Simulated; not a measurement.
A (0001) superlattice of 6 layers of GaN and 6 of Al0.875Ga0.125N (both in the wurtzite type), in-plane lattice that of GaN; the cell holds Ga27N48Al21 (the alloy is one fixed pattern in a 16-atom cell, repeated, and so ordered). The layers are 15.7 Å (GaN) and 14.9 Å (Al0.875Ga0.125N) thick, and the averaged potential energy of an electron has a slope of -4.1 MV/cm × e in GaN.

The numbers are results of PBE (plane waves to 420 eV, PAW), not measurements. No spin–orbit coupling. Its k-point mesh 4×4×1, Fermi–Dirac width 0.01 eV.

Task: What slope does periodicity ask of Al0.875Ga0.125N, and what drop builds up across GaN?

Result: The potential must return over a period, so the slope in Al0.875Ga0.125N is −(-4.1) × 15.7 / 14.9 = +4.3 MV/cm × e if the steps at the two interfaces cancel; the supercell shows +4.5. The drop across GaN is 0.64 eV.
